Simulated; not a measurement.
The (113) surface of diamond, 1 pair of surface atoms bonded, no caps (bottom of the slab: built like the top, H on every dangling bond, free)

All values below come from PBE (plane waves to 420 eV, PAW).

Model: 44-atom slab, 11.3 Å thick at the start with caps and adatoms (thin: gaps and levels are the slab's own), 5x6x1 mesh, Fermi-Dirac 0.025 eV, dipole correction, 8 atoms held, the rest relaxed; no symmetry held; no spin, no spin-orbit, no U. In PBE it is, or lies within 0.01 eV a 1x1 cell of, the lowest of the 2 structures of its composition computed so far; subsurface sites and larger cells were not tried.

* **gap of the slab on its k-mesh**: 1.79 eV
* **highest filled level below the top vacuum level**: 6.04 eV
* **energy released by relaxation (from the geometry as built, for the whole 2x1 cell, both faces together)**: 5.65 eV
* **cost**: very roughly 16 core-minutes
